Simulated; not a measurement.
CaO: thickness series

The parent structure is CaO in the rock salt structure (space group Fm-3m, No. 225).

```yaml
crystal:
  lattice:
    - [0.00000, 2.41535, 2.41535]
    - [2.41535, 0.00000, 2.41535]
    - [2.41535, 2.41535, 0.00000]
  atoms:
    - { symbol: O, position: [0.00000, 0.00000, 0.00000] }
    - { symbol: Ca, position: [0.50000, 0.50000, 0.50000] }
```

Cartesian axes are those of the cell as printed.

Free-standing slabs (2 atom(s) a layer) normal to the z axis with 15 Å of vacuum; in-plane cell held at bulk.

Method: PBE, without spin-orbit coupling.

Notes on the quantities. layer's space group: with vacuum; excess energy per area of both faces: slab less bulk energy over the cell's area: twice a surface energy.

| case | band gap | layer's space group | excess energy per area of both faces |
|---|---|---|---|
| base | 3.66 eV | – | – |
| 1 layer | 2.15 eV | P4/mmm (No. 123) | – |
| 2 layers | 2.60 eV | P4/nmm (No. 129) | 1.25 J/m² |
| 3 layers | 2.82 eV | P4/mmm (No. 123) | 1.30 J/m² |
| 4 layers | … | P4/nmm (No. 129) | 1.29 J/m² |
| 5 layers | 2.94 eV | P4/mmm (No. 123) | 1.29 J/m² |
| 6 layers | 2.96 eV | P4/nmm (No. 129) | 1.29 J/m² |
| 7 layers | 2.97 eV | P4/mmm (No. 123) | 1.29 J/m² |

Task: Fill in the withheld entries from the trend.

Result: 
- 4 layers, band gap: 2.89 eV

Slab and bulk use different k-meshes, which limits the precision of the excess energy. Gaps are Kohn–Sham eigenvalue differences; semilocal functionals usually give less than the measured gap. Stability against distortions was not tested.
